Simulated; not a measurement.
Input and output of a self-consistent single point for Zn3N2 (Ia-3, 40 atoms in the cell) (unnamed code)

Level of theory: PBE (plane waves, PAW; the unnamed code).

This input was run:

Unnamed-code input:
```yaml
crystal:
  lattice:
    - [-4.81047700, 4.81047700, 4.81047700]
    - [4.81047700, -4.81047700, 4.81047700]
    - [4.81047700, 4.81047700, -4.81047700]
  atoms:
    - { symbol: N, position_ang: [2.40523850, 2.40523850, 2.40523850] }
    - { symbol: N, position_ang: [-2.40523850, 2.40523850, 2.40523850] }
    - { symbol: N, position_ang: [2.40523850, 2.40523850, -2.40523850] }
    - { symbol: N, position_ang: [2.40523850, -2.40523850, 2.40523850] }
    - { symbol: N, position_ang: [4.48817504, 0.00000000, 2.40523850] }
    - { symbol: N, position_ang: [0.32230196, 0.00000000, 7.21571550] }
    - { symbol: N, position_ang: [2.40523850, 4.48817504, -0.00000000] }
    - { symbol: N, position_ang: [7.21571550, 0.32230196, 0.00000000] }
    - { symbol: N, position_ang: [-0.00000000, 2.40523850, 4.48817504] }
    - { symbol: N, position_ang: [0.00000000, 7.21571550, 0.32230196] }
    - { symbol: N, position_ang: [0.32230196, 4.81047700, 2.40523850] }
    - { symbol: N, position_ang: [4.48817504, 4.81047700, -2.40523850] }
    - { symbol: N, position_ang: [2.40523850, 0.32230196, 4.81047700] }
    - { symbol: N, position_ang: [-2.40523850, 4.48817504, 4.81047700] }
    - { symbol: N, position_ang: [4.81047700, 2.40523850, 0.32230196] }
    - { symbol: N, position_ang: [4.81047700, -2.40523850, 4.48817504] }
    - { symbol: Zn, position_ang: [3.75698254, 1.47104387, 3.68674957] }
    - { symbol: Zn, position_ang: [5.86397146, 3.33943313, 3.68674957] }
    - { symbol: Zn, position_ang: [1.05349446, 1.47104387, 5.93420443] }
    - { symbol: Zn, position_ang: [-1.05349446, 3.33943313, 5.93420443] }
    - { symbol: Zn, position_ang: [3.68674957, 3.75698254, 1.47104387] }
    - { symbol: Zn, position_ang: [3.68674957, 5.86397146, 3.33943313] }
    - { symbol: Zn, position_ang: [5.93420443, 1.05349446, 1.47104387] }
    - { symbol: Zn, position_ang: [5.93420443, -1.05349446, 3.33943313] }
    - { symbol: Zn, position_ang: [1.47104387, 3.68674957, 3.75698254] }
    - { symbol: Zn, position_ang: [3.33943313, 3.68674957, 5.86397146] }
    - { symbol: Zn, position_ang: [1.47104387, 5.93420443, 1.05349446] }
    - { symbol: Zn, position_ang: [3.33943313, 5.93420443, -1.05349446] }
    - { symbol: Zn, position_ang: [1.05349446, 3.33943313, 1.12372743] }
    - { symbol: Zn, position_ang: [-1.05349446, 1.47104387, 1.12372743] }
    - { symbol: Zn, position_ang: [3.75698254, 3.33943313, -1.12372743] }
    - { symbol: Zn, position_ang: [5.86397146, 1.47104387, -1.12372743] }
    - { symbol: Zn, position_ang: [1.12372743, 1.05349446, 3.33943313] }
    - { symbol: Zn, position_ang: [1.12372743, -1.05349446, 1.47104387] }
    - { symbol: Zn, position_ang: [-1.12372743, 3.75698254, 3.33943313] }
    - { symbol: Zn, position_ang: [-1.12372743, 5.86397146, 1.47104387] }
    - { symbol: Zn, position_ang: [3.33943313, 1.12372743, 1.05349446] }
    - { symbol: Zn, position_ang: [1.47104387, 1.12372743, -1.05349446] }
    - { symbol: Zn, position_ang: [3.33943313, -1.12372743, 3.75698254] }
    - { symbol: Zn, position_ang: [1.47104387, -1.12372743, 5.86397146] }
kpoints:
  mp_grid: { grid: [3, 3, 3] }
hamiltonian:
  xc: pbe
  pseudopotentials: { kind: paw }
scf:
  occupations: { method: cold, width: 0.1 }
output:
  forces: true
  eigenvalues: true
  stress: true
```

Log, with long lists cut:

```
WARN basis.ecutwfc = 420 eV, the default
WARN dft: RAYON_NUM_THREADS=1 ignored (pool sized by the plan → 1); use --threads N
Pseudopotentials: kind: paw
Pseudopotential: N, paw, valence charge 5
Pseudopotential: Zn, paw, valence charge 12
Crystal: 40 atoms, lattice volume = 445.271 Å³
Basis set: ecut = 420 eV, 8685 PW (Γ), exchange–correlation on 120×120×120 points (8 copies of the dense FFT grid, shifted against one another)
Bands: 224, of which v1, the nominal top of the filled ones, is band 184 counted from 1 (183 counted from 0)
Symmetry: 24 space group operations
Space group: Ia-3 (ITA 206), of the structure as read, at distance tolerance 7.6e-5 Å
k-points: 4 of 27
Initial density: superposition of atomic densities (neutral atoms: chi_scale 0, normalization atom), corrected by the library's trained network
Initial wavefunctions: pseudopotential atomic-orbital guess
Eigensolver: davidson
Functional: x = pbe(κ = 0.804, μ = 0.2195149727645171), c = pbe(β = 0.06672455060314922)
SCF iter   1: F=—  HF=-85793.697531 eV  |F-HF|=—  |Δ(HF+E_count)|=         —  Δρ=3.08e-3  dr2=3.14e-2  ethr=1.77e-3  ⟨swp⟩=6.0  Hψ=3756  notcnv=0  defer=8
all-band conjugate gradients solve this SCF's bands
preconditioner: auto → Resta (q_TF=auto, 2.643 Å⁻¹)
SCF iter   2: F=—  HF=-85793.693220 eV  |F-HF|=—  |Δ(HF+E_count)|=   4.31e-3  S|Δr|=    0.00e0  Δρ=1.28e-3  dr2=7.47e-3  ethr=8.52e-6  ⟨swp⟩=2.0  Hψ=1765  notcnv=0  defer=22
SCF iter   3: F=—  HF=-85793.692738 eV  |F-HF|=—  |Δ(HF+E_count)|=   4.83e-4  S|Δr|=    0.00e0  Δρ=6.60e-4  dr2=2.11e-3  ethr=2.03e-6  ⟨swp⟩=2.0  Hψ=1426  notcnv=0  defer=22
SCF iter   4: F=—  HF=-85793.692265 eV  |F-HF|=—  |Δ(HF+E_count)|=   4.73e-4  S|Δr|=    0.00e0  Δρ=1.98e-4  dr2=3.10e-4  ethr=5.74e-7  ⟨swp⟩=2.0  Hψ=1400  notcnv=0  defer=22
SCF iter   5: F=—  HF=-85793.692249 eV  |F-HF|=—  |Δ(HF+E_count)|=   1.59e-5  S|Δr|=    0.00e0  Δρ=7.34e-5  dr2=2.23e-5  ethr=8.43e-8  ⟨swp⟩=2.5  Hψ=1465  notcnv=0  defer=22
SCF iter   6: F=—  HF=-85793.692581 eV  |F-HF|=—  |Δ(HF+E_count)|=   3.33e-4  S|Δr|=    0.00e0  Δρ=1.28e-5  dr2=7.03e-7  ethr=6.07e-9  ⟨swp⟩=2.0  Hψ=1458  notcnv=0  defer=22
SCF iter   7: F=—  HF=-85793.692582 eV  |F-HF|=—  |Δ(HF+E_count)|=   9.08e-7  S|Δr|=    0.00e0  Δρ=4.76e-6  dr2=1.04e-7  ethr=2.72e-11  ⟨swp⟩=11.8  Hψ=4858  notcnv=0
SCF iter   8: F=-85793.692582 eV  HF=-85793.692582 eV  |F-HF|=5.06e-9  |Δ(HF+E_count)|=   1.04e-7  S|Δr|=    0.00e0  Δρ=1.11e-6  dr2=5.93e-9  ethr=2.72e-11  ⟨swp⟩=4.0  Hψ=2600  notcnv=0
SCF 1 converged in 8 iterations: F = -85793.692582 eV  dr2 = 5.93e-9
SCF converged after 8 iterations
Stability not checked (fill_not_monotonic)
Free energy (F): -85793.692582 eV
Harris-Foulkes:  -85793.692582 eV  (|F-HF|=5.06e-9)
Internal energy: -85793.699742 eV  (E = F + TS)
E sigma→0 (E₀):  -85793.694969 eV
Entropy (-TS):   0.007160 eV (0.179 meV/atom)
Fermi energy:    10.654386 eV
Step filling:    the computed levels leave a gap of 0.0000 eV = 0.0 smearing widths
--- Per-component energies (eV) ---
  E_band       = 1659.242340
  E_kinetic    = 5242.040563
  E_local      = -40393.646453  (includes V_loc(G=0)·N_el)
  E_nonlocal   = 15518.689596
  E_hartree    = 16820.278451
  E_xc         = -4259.247473
  E_vxc        = -2479.187841  (∫ρ·V_xc dr)
  E_paw        = -45929.537769  (= ΣΔE_a)
  E_vpaw       = -9869.204388  (= ΣTr[D̂ρ^β])
  E_aug_tail   = -0.007799  (compensation charges beyond the density's cutoff)
  E_ewald      = -32792.268859
  E_smearing   = 0.007160  (= −TS)
  E_closure    = 0.000000  (closes the sum)
  Σ components = -85793.692582   (vs F -85793.692582, Δ=0.00e0)
--- Forces (eV/Å), atoms counted from 1 ---
  atom   1  N      0.00000000    -0.00000000    -0.00000000
  atom   2  N      0.00000000    -0.00000000     0.00000000
  atom   3  N      0.00000000    -0.00000000    -0.00000000
  atom   4  N      0.00000000    -0.00000000     0.00000000
  atom   5  N      0.85427035     0.00000000     0.00000000
  atom   6  N     -0.85427035     0.00000000    -0.00000000
   [... 29 lines left out ...]
  atom  36  Zn    -0.18538278    -0.38973088     0.45360368
  atom  37  Zn    -0.45360368     0.18538278    -0.38973088
  atom  38  Zn     0.45360368     0.18538278     0.38973088
  atom  39  Zn    -0.45360368    -0.18538278     0.38973088
  atom  40  Zn     0.45360368    -0.18538278    -0.38973088
  max |Σ_I F_I| component: 3.89e-16 eV/Å
--- Stress (GPa, compression-positive) ---
       10.841301      -0.000000       0.000000
       -0.000000      10.841301       0.000000
       -0.000000      -0.000000      10.841301
  P = ⅓ Tr σ = 10.8413 GPa (108.413 kbar)
  The stress holds the Pulay correction. Without it, at fixed plane waves, as pw.x and ABINIT print it: P = 10.2613 GPa
--- Band table (eV) ---
  k-point 0: bands = ["-5.1382", "-4.0459", "-4.0459", "-3.9724", "-3.9724", "-3.9724", "-3.8990", "-3.8990", "-3.8990", "-3.5958", "-3.5958", "-3.5958", "-3.5581", "-3.4114", "-3.4114", "-3.2362", "2.5890", "2.5890", "2.5890", "3.0392", "3.0392", [...]
  k-point 1: bands = ["-4.9484", "-4.4621", "-4.1928", "-4.1712", "-4.0297", "-3.9908", "-3.7692", "-3.7468", "-3.6757", "-3.5481", "-3.5241", "-3.5054", "-3.4988", "-3.4551", "-3.4165", "-3.2989", "2.6731", "2.7129", "2.7179", "2.9040", "2.9451", [...]
  k-point 2: bands = ["-4.6111", "-4.6111", "-4.6100", "-4.2499", "-3.8984", "-3.8984", "-3.7488", "-3.6910", "-3.6910", "-3.5954", "-3.5131", "-3.5131", "-3.4416", "-3.3969", "-3.3969", "-3.3588", "2.7960", "2.7960", "2.8134", "2.8134", "2.8905", [...]
  k-point 3: bands = ["-4.7679", "-4.3309", "-4.3170", "-4.3103", "-4.3063", "-4.0009", "-3.7783", "-3.7662", "-3.7120", "-3.6646", "-3.4533", "-3.4437", "-3.4087", "-3.3427", "-3.3372", "-3.2775", "2.7594", "2.7639", "2.8609", "2.8695", "2.9389", [...]
```

The run converged in 8 iterations.

The starting cell was generated: these elements placed on a structure prototype, without a prior relaxation; it need not be a known phase or ordering of this composition. Its lattice was rescaled by a random factor within 2.5 % of one. With a pressure of about 11 GPa the cell is away from its equilibrium volume at this level. The unnamed code's pressure includes its estimate of the finite-basis (Pulay) stress. Without the estimate this run gives 10.26 GPa. The run gives no clean gap (levels at the Fermi energy touch, overlap or are partly filled at this smearing), which alone does not show that the compound is a metal.

Cost on one core of a shared machine: roughly 40 s.
